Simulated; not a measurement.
Take La2O3 (space group P-3m1, No. 164; a = 3.9404 Å, c = 6.1883 Å) as the base. Axes: x lies along a and z along c of the hexagonal cell.

(Cell as relaxed with PBE.)

Levels (PAW, earlier PAW set): PBE (420 eV, scalar-relativistic without spin-orbit coupling); PBEsol (420 eV, without spin-orbit coupling).

Each level relaxes its own structure.

```json
[
 {"base": "volume per atom", "PBE": "16.64 Å³", "PBEsol": "15.96 Å³"},
 {"base": "lattice parameter a", "PBE": "7.446 bohr", "PBEsol": "7.382 bohr"},
 {"base": "band gap", "PBE": "3.83 eV", "PBEsol": "3.77 eV"}
]
```

The change: biaxial strain −2.31 %, plane normal [001], relaxed out of plane (Cartesian); in-plane vectors clamped, the third vector and the atoms free.

| quantity | PBE | PBEsol |
|---|---|---|
| shift of the gap caused by the change | -0.03 eV | … |
| volume per atom | 16.32 Å³ | … |

Q: What does PBEsol give?

A: 
- shift of the gap caused by the change, PBEsol: -0.08 eV
- volume per atom, PBEsol: 15.69 Å³

PBE's shift of the gap caused by the change lies 0.05 eV above PBEsol's; PBE's volume per atom lies 0.637 Å³ above PBEsol's (4.1 %). Neither level is exact; PBEsol is the comparison here, not a measurement.

No phonon test of stability was made.
